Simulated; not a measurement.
# HfN, response to strain

Base system: HfN in the rock salt structure (space group Fm-3m, No. 225; relaxed with 0.1 eV smearing).

```
HfN
1.0
    0.00000     2.27408     2.27408
    2.27408     0.00000     2.27408
    2.27408     2.27408     0.00000
N Hf
1 1
Cartesian
  0.00000   0.00000   0.00000
  2.27408   2.27408   2.27408
```

Cartesian axes are those of the cell as printed.

Strains are applied to the cell and any free atomic positions relax; under biaxial strain the out-of-plane vector relaxes too; under stress the whole cell relaxes.

Method: PBE, PAW, 420 eV (no SOC).

Notes on the quantities. energy relative to the base: free energy F; pressure: mean of the normal stresses, compression positive.

```json
[
 {"case": "base", "energy relative to the base": "0 meV/atom", "pressure": "0.0 GPa", "space group": "Fm-3m (No. 225)", "volume per atom": "11.76 Å³"},
 {"case": "biaxial strain +1.01 %, plane normal [110], relaxed out of plane", "energy relative to the base": "+3.7 meV/atom", "pressure": "-3.2 GPa", "space group": "Immm (No. 71)", "volume per atom": "11.91 Å³"},
 {"case": "isotropic strain −3.79 %", "energy relative to the base": "+142 meV/atom", "pressure": "39.0 GPa", "space group": "Fm-3m (No. 225)", "volume per atom": "10.47 Å³"},
 {"case": "isotropic strain +1.35 %", "energy relative to the base": "+15 meV/atom", "pressure": "-9.7 GPa", "space group": "Fm-3m (No. 225)", "volume per atom": "12.24 Å³"},
 {"case": "isotropic strain +2.68 %", "energy relative to the base": "+57 meV/atom", "pressure": "-17.6 GPa", "space group": "Fm-3m (No. 225)", "volume per atom": "12.73 Å³"},
 {"case": "uniaxial strain ε_yy = +1.82 %", "energy relative to the base": "+6.4 meV/atom", "pressure": "-4.4 GPa", "space group": "I4/mmm (No. 139)", "volume per atom": "11.97 Å³"},
 {"case": "uniaxial strain ε_zz = +3.38 %", "energy relative to the base": "…", "pressure": "…", "space group": "I4/mmm (No. 139)", "volume per atom": "12.16 Å³"},
 {"case": "uniaxial stress, 2 GPa tension along x", "energy relative to the base": "+0.3 meV/atom", "pressure": "–", "space group": "I4/mmm (No. 139)", "volume per atom": "11.79 Å³"},
 {"case": "uniaxial stress, 1 GPa tension along x", "energy relative to the base": "+0.1 meV/atom", "pressure": "–", "space group": "I4/mmm (No. 139)", "volume per atom": "11.78 Å³"}
]
```

Q: What belongs in the blanks?

A: 
- uniaxial strain ε_zz = +3.38 %, energy relative to the base: +21 meV/atom
- uniaxial strain ε_zz = +3.38 %, pressure: -7.5 GPa

A biaxial case was relaxed in a doubled cell and then solved in the primitive one. Beyond what the load breaks, stability against distortions was not tested. The final runs are not spin-polarised. An odd electron count without spin: HfN.
